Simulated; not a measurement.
**3 layers of Sb2Te3, started at parallel, no shift (facing atoms over hollows or bridges)**

Each layer sits straight above the one below. This is not the stacking of bulk Sb2Te3, where successive layers are shifted sideways by a third of the long cell diagonal.

All values below come from PBE+D3(BJ) (plane waves to 420 eV, PAW). Scalar-relativistic, without spin–orbit coupling; with elements this heavy it can move edges by tenths of an eV. Its k-point mesh 9×9×1, Fermi–Dirac width 0.01 eV. A dipole correction is on.

- gap between facing atomic planes: 2.95, 2.95 Å
- step of the vacuum level across the stack (top less bottom): 0.00 eV
- PBE gap over the mesh and listed points off it: 0.37 eV, direct
- valence and conduction edges under the vacuum level of the lower face: 4.56 and 4.20 eV

```
CELL_PARAMETERS angstrom
      4.24141     0.00000     0.00000
     -2.12071     3.67317     0.00000
      0.00000     0.00000    46.40000
ATOMIC_POSITIONS crystal
  Te 0.33333 0.66667 0.19710
  Sb 0.66667 0.33333 0.23408
  Te 0.00000 0.00000 0.27682
  Sb 0.33333 0.66667 0.31933
  Te 0.66667 0.33333 0.35658
  Te 0.33333 0.66667 0.42022
  Sb 0.66667 0.33333 0.45745
  Te 0.00000 0.00000 0.50000
  Sb 0.33333 0.66667 0.54255
  Te 0.66667 0.33333 0.57978
  Te 0.33333 0.66667 0.64342
  Sb 0.66667 0.33333 0.68067
  Te 0.00000 0.00000 0.72318
  Sb 0.33333 0.66667 0.76592
  Te 0.66667 0.33333 0.80290
```
